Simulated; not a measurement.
The starting structures come from a database of crystals and need not be the phases stable at ambient conditions.

By LDA and PBEsol, the system below comes out a metal.

Consider the following.

```
CELL_PARAMETERS angstrom
      3.78930     0.00000     0.00000
      0.00000     3.78930     0.00000
      1.89465    -1.89465     1.89465
ATOMIC_POSITIONS crystal
  Sn 0.00000 0.00000 0.00000
```

Space group of this cell: Im-3m, bcc (W type). The cell is taken as given; by PBEsol its mean pressure is -2.1 GPa.

The current runs along the normal of the first two printed vectors, the (001) plane. All runs by the program, plane waves and PAW, without spin-orbit coupling; the base is PBEsol. G/A is the ballistic conductance of the perfect crystal per area, from 24 × 24 k-points across the current (26 × 26 where the lengths across it are scaled by 0.98), so the smallest differences between rows may come from the mesh.

```csv
run,mean pressure (GPa),"G/A, both spins (10¹⁵ S/m²)"
base,-2.1,1.29
all lengths scaled by 0.98,1.2,1.36
all lengths scaled by 1.02,-4.4,1.22
lda in place of pbesol,-3.4,1.28
"lengths across the current scaled by 0.98, ions clamped",0.0,[?]
"lengths across the current scaled by 1.02, ions clamped",-3.7,1.26
"lengths along the current scaled by 0.97, ions clamped",-0.5,[?]
"lengths along the current scaled by 1.03, ions clamped",-3.3,[?]
```

### Question
What belongs in the gaps?

### Answer

- lengths across the current scaled by 0.98, ions clamped, G/A, both spins (10¹⁵ S/m²): 1.30
- lengths along the current scaled by 0.97, ions clamped, G/A, both spins (10¹⁵ S/m²): 1.33
- lengths along the current scaled by 1.03, ions clamped, G/A, both spins (10¹⁵ S/m²): 1.23
